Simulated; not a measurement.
SiCl2 on the (111) surface of silicon (2x2 Si adatom at T4; a constructed slab, bottom: 4 H on 4 bottom sites), one in a cell of 52 Å², energies for each. Energies are against SiCl4(g) − Cl2(g), without zero-point or thermal terms; each row is named by its start (#2, #3: further inequivalent places of a kind).

All values below come from PBE (plane waves to 420 eV, PAW).

Set-up: 40 atoms, 12.9 Å thick at the start with caps and adatoms under the adsorbate (thin: gaps and levels are the slab's own); mesh 3x3x1; 0.01 eV smearing; dipole correction on; 20 atoms held, the rest relaxed; each run with such symmetry as its start has; no spin, no spin-orbit, no U, no dispersion correction.

A negative adsorption energy means that the adsorbate is more stable on the surface than in its reference. Starts that drift may end in the same place. Heights count from the host atoms within 0.3 Å of the top one.

```json
[
 {"starting site": "top Si (the adsorbate broke or entered a bond of the host)", "E_ads (eV)": "2.68", "height (Å)": "0.71", "nearest host atom (Å)": "Si 2.38", "bonded to": "2 Si", "change of the vacuum step (eV)": "0.45", "lateral drift (Å)": "1.3"},
 {"starting site": "top Si #2", "E_ads (eV)": "3.55", "height (Å)": "0.82", "nearest host atom (Å)": "Si 2.45", "bonded to": "Si", "change of the vacuum step (eV)": "0.83", "lateral drift (Å)": "1.4"},
 {"starting site": "over Si at depth 1.3 Å (the adsorbate broke or entered a bond of the host)", "E_ads (eV)": "2.68", "height (Å)": "0.70", "nearest host atom (Å)": "Si 2.38", "bonded to": "2 Si", "change of the vacuum step (eV)": "0.45", "lateral drift (Å)": "0.8"},
 {"starting site": "bridge Si-Si (span 4.5 Å)", "E_ads (eV)": "3.28", "height (Å)": "0.44", "nearest host atom (Å)": "Si 2.40", "bonded to": "2 Si", "change of the vacuum step (eV)": "0.40", "lateral drift (Å)": "1.1"}
]
```
